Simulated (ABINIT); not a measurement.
**ABINIT on Mg2ZnO3 (P-3m1, 6 atoms in the cell)**

The first run did not converge. One remedy was tried. Method: DFT, PBEsol, plane waves, PAW (JTH v2.0 PBE PAW, files made for PBE).

This input was run:

```
# Mg2ZnO3, JTH v2.0 PBE PAW
pp_dirpath "./"
pseudos "Mg.GGA_PBE-JTH.xml, Zn.GGA_PBE-JTH.xml, O.GGA_PBE-JTH.xml"
acell 5.7183569814 5.7183569814 13.9580689565
rprim
         1.0000000000   -0.0000000152    0.0000000000
        -0.4999999868    0.8660254114    0.0000000000
         0.0000000000    0.0000000000    1.0000000000
natom 6
ntypat 3
znucl 12 30 8
typat 1 1 2 3 3 3
xred
         0.3333333333    0.6666666667    0.6658000000
         0.6666666667    0.3333333333    0.3342000000
         0.0000000000    0.0000000000    0.0000000000
         0.3333333333    0.6666666667    0.1726200000
         0.6666666667    0.3333333333    0.8273800000
         0.0000000000    0.0000000000    0.5000000000
ecut 816 eV
pawecutdg 1633 eV
pawxcdev 0
ixc -116133
occopt 1
nband 27
kptopt 1
ngkpt 10 10 4
nshiftk 1
shiftk 0 0 0
nstep 60
tolvrs 1.0e-11
diemac 4
prtwf 0
prtden 0
```

Log, with long lists cut:

```
--- !BeginCycle
solver: {iscf: 17, nstep: 60, nline: 4, wfoptalg: 10, }
tolerances: {tolvrs: 1.00E-11, }
...

     iter   Etot(hartree)      deltaE(h)  residm     nres2
 ETOT  1  -233.41532212196    -2.334E+02 5.717E+00 7.818E+01
 ETOT  2  -240.47388246235    -7.059E+00 1.299E+00 4.710E+02
 ETOT  3  -239.93225248844     5.416E-01 6.018E-01 1.764E+02
 ETOT  4  -239.92919947071     3.053E-03 1.436E-01 1.128E+02
 ETOT  5  -239.94673706643    -1.754E-02 6.267E-02 1.180E+02
   [... 51 lines left out ...]
 ETOT 57  -239.73884020834    -7.615E-06 7.742E-06 8.814E-04
 ETOT 58  -239.73884148636    -1.278E-06 1.188E-05 1.555E-03
 ETOT 59  -239.73884151465    -2.829E-08 1.766E-06 1.891E-03
 ETOT 60  -239.73884085288     6.618E-07 1.170E-06 1.647E-03

 Cartesian components of stress tensor (hartree/bohr^3)
  sigma(1 1)=  1.79643357E-04  sigma(3 2)=  0.00000000E+00
  sigma(2 2)=  1.79643356E-04  sigma(3 1)=  0.00000000E+00
  sigma(3 3)=  1.84083239E-04  sigma(2 1)= -6.16041010E-13
 scprqt:  WARNING -
  nstep=   60 was not enough SCF cycles to converge;
  density residual=  1.647E-03 exceeds tolvrs=  1.000E-11

 ----iterations are completed or convergence reached----

 reduced coordinates (array xred) for    6 atoms
       0.333333333333      0.666666666667      0.665800000000
       0.666666666667      0.333333333333      0.334200000000
       0.000000000000      0.000000000000      0.000000000000
   [... lines left out ...]
 length scales=  5.718356981400  5.718356981400 13.958068956500 bohr
              =  3.026024185138  3.026024185138  7.386291967707 angstroms
 Fermi (or HOMO) energy (hartree) =   0.22737   Average Vxc (hartree)=  -0.40892
 Eigenvalues (hartree) for nkpt=  50  k points:
 prteigrs : prtvol=0 or 1, do not print more k-points.

--- !EnergyTerms
kinetic             :  3.66454448223346E+01
hartree             :  4.58370501678199E+01
xc                  : -1.30118204165303E+01
Ewald energy        : -1.53719086367282E+02
psp_core            :  5.72024170006543E+00
local_psp           : -1.62725250049771E+02
total_energy        : -2.39730731571754E+02
total_energy_eV     : -6.52340495983762E+03
...

-Cartesian components of stress tensor (GPa)         [Pressure= -5.3288E+00 GPa]
- sigma(1 1)=  5.28528914E+00  sigma(3 2)=  0.00000000E+00
- sigma(2 2)=  5.28528912E+00  sigma(3 1)=  0.00000000E+00
- sigma(3 3)=  5.41591497E+00  sigma(2 1)= -1.81245492E-08

 Calculation completed.
```

Problem. Which changes of the SCF settings fix it?

Solution. This is not unique; one that fits is Convergence came with: nline: default → 8.

| change | ending | iterations | energy (eV/atom) | net moment (μB/atom) |
|---|---|---|---|---|
| nline: default → 8 | converged | 48 | -1087.2710 | – |

The starting cell comes from a database of computed structures (which also holds hypothetical and non-ambient phases and stackings), without a prior relaxation at this level. Its lattice was rescaled by a random factor within 2.5 % of one.
